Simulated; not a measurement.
## WS2: pressure series

The parent structure is WS2 in the 2H-MoS2 type structure (space group P6_3/mmc, No. 194; a = 3.1148 Å, c = 11.7731 Å; layered, stacked along the Cartesian z axis).

Cell and atoms are relaxed at each pressure.

Levels (PAW): PBEsol-D3(BJ) (420 eV, no SOC); r2SCAN (500 eV, without spin-orbit coupling).

Band gaps by level, all at the geometries relaxed with PBEsol-D3(BJ):

```tsv
case	PBEsol-D3(BJ)	r2SCAN
base	0.65 eV	0.81 eV
pressure −2 GPa	0.81 eV	0.96 eV
pressure −1 GPa	0.72 eV	?
pressure 1.8 GPa	0.55 eV	?
pressure 4.2 GPa	0.44 eV	0.59 eV
pressure 9 GPa	0.26 eV	?
pressure 30 GPa	zero	zero
pressure 45 GPa	zero	zero
```

Task: Some entries are withheld; estimate them.

Result: 
- pressure −1 GPa, r2SCAN: 0.88 eV
- pressure 1.8 GPa, r2SCAN: 0.71 eV
- pressure 9 GPa, r2SCAN: 0.41 eV

Single points use the geometry relaxed with PBEsol-D3(BJ). A case with no gap was solved on a k-mesh chosen for an insulator, which is coarse for it. Spin-orbit coupling, missing from the scalar runs, can matter with W. Load acts through the strain it causes; cell and atoms are relaxed under it. Whether these cells are dynamically stable was not tested. Competing high-pressure phases were not computed. All final runs are without spin polarisation. A zero or small gap of WS2 under pressure 9 GPa, WS2 under pressure 30 GPa and WS2 under pressure 45 GPa can be the functional's error rather than a property of the material.
